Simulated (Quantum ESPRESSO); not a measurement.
Quantum ESPRESSO run on SiO2 (P3_221, 9 atoms in the cell): self-consistent single point.

Method: PBEsol, GBRV 1.5 ultrasoft (PBESOL) pseudopotentials (plane waves; Quantum ESPRESSO).

```xyz
9
Lattice="4.8541 0.0000 0.0000 -2.4271 4.2038 0.0000 0.0000 0.0000 5.3626" Properties=species:S:1:pos:R:3 pbc="T T T"
Si    -1.1378     1.9707     1.7875
Si     1.2893     2.2331     0.0000
Si     2.2756     0.0000     3.5751
O     -1.0736     3.0748     2.9378
O      0.3010     1.7366     1.1502
O      0.7726     3.5962     4.7253
O      3.1997     0.6076     2.4249
O      1.3534     1.1290     4.2124
O      2.7281     2.4672     0.6373
```

Reference input (self-consistent single point, DFT, PBE, plane waves, GBRV 1.5 ultrasoft (PBE) pseudopotentials): ecutwfc = 40 Ry; ecutrho = 200 Ry; occupations = fixed; potentials = {Si: si_pbe_v1.uspp.F.UPF, O: o_pbe_v1.2.uspp.F.UPF}; K_POINTS = automatic 8 8 6 0 0 0; nbnd = 32; conv_thr = 1e-10 Ry. This run's input differs from it in these lines:

```diff
@@ -24,4 +24,4 @@
 ATOMIC_SPECIES
-Si    28.0850  si_pbe_v1.uspp.F.UPF
-O     15.9990  o_pbe_v1.2.uspp.F.UPF
+Si    28.0850  si_pbesol_v1.uspp.F.UPF
+O     15.9990  o_pbesol_v1.2.uspp.F.UPF
 ATOMIC_POSITIONS {crystal}
```

Output (repeated stretches shortened):

```
     Self-consistent Calculation

     iteration #  1     ecut=    40.00 Ry     beta= 0.70

---- Real-time Memory Report at c_bands before calling an iterative solver
           156 MiB given to the printing process from OS
           111 MiB allocation reported by mallinfo(arena+hblkhd)
------------------

     total energy              =    -222.10637205 Ry
     estimated scf accuracy    <       2.26820021 Ry

     iteration #  2     ecut=    40.00 Ry     beta= 0.70

---- Real-time Memory Report at c_bands before calling an iterative solver
           249 MiB given to the printing process from OS
   [... lines left out ...]

---- Real-time Memory Report at c_bands before calling an iterative solver
           255 MiB given to the printing process from OS
           130 MiB allocation reported by mallinfo(arena+hblkhd)
------------------

     total energy              =    -223.03765761 Ry
     estimated scf accuracy    <          3.7E-10 Ry

     iteration # 12     ecut=    40.00 Ry     beta= 0.70

---- Real-time Memory Report at c_bands before calling an iterative solver
           255 MiB given to the printing process from OS
           130 MiB allocation reported by mallinfo(arena+hblkhd)
------------------
     End of self-consistent calculation

     highest occupied, lowest unoccupied level (ev):     2.7248    8.8470

!    total energy              =    -223.03765761 Ry
     estimated scf accuracy    <          5.5E-13 Ry

     convergence has been achieved in  12 iterations

     Forces acting on atoms (cartesian axes, Ry/au):

     atom    1 type  1   force =    -0.00075021    0.00129940    0.00000000
     atom    2 type  1   force =    -0.00075021   -0.00129940    0.00000000
     atom    3 type  1   force =     0.00150042    0.00000000   -0.00000000
     atom    4 type  2   force =    -0.02268616   -0.00118906    0.01302251
     atom    5 type  2   force =     0.01237284   -0.01905227    0.01302251
     atom    6 type  2   force =     0.01031333    0.02024133    0.01302251
   [... lines left out ...]

     Total force =     0.064193     Total SCF correction =     0.000001

          total   stress  (Ry/bohr**3)                   (kbar)     P=      114.30
   0.00077956   0.00000000  -0.00000000          114.68        0.00       -0.00
   0.00000000   0.00077956  -0.00000000            0.00      114.68       -0.00
  -0.00000000  -0.00000000   0.00077184           -0.00       -0.00      113.54

   JOB DONE.
```

The run converged in 12 iterations. Against the reference run the pressure goes from 14.36 to 11.43 GPa, the largest force goes from 0.766 to 0.673 eV/Å and the gap on the mesh goes from 6.260 to 6.122 eV. The full log also holds: “c_bands:  1 eigenvalues not converged”.

The starting cell comes from a database of computed structures (which also holds hypothetical and non-ambient phases and stackings), without a prior relaxation at this level. Its lattice was rescaled by a random factor within 2.5 % of one. With a pressure of about 11 GPa the cell is away from its equilibrium volume at this level.

Cost on one core of a shared machine: roughly 3 min.
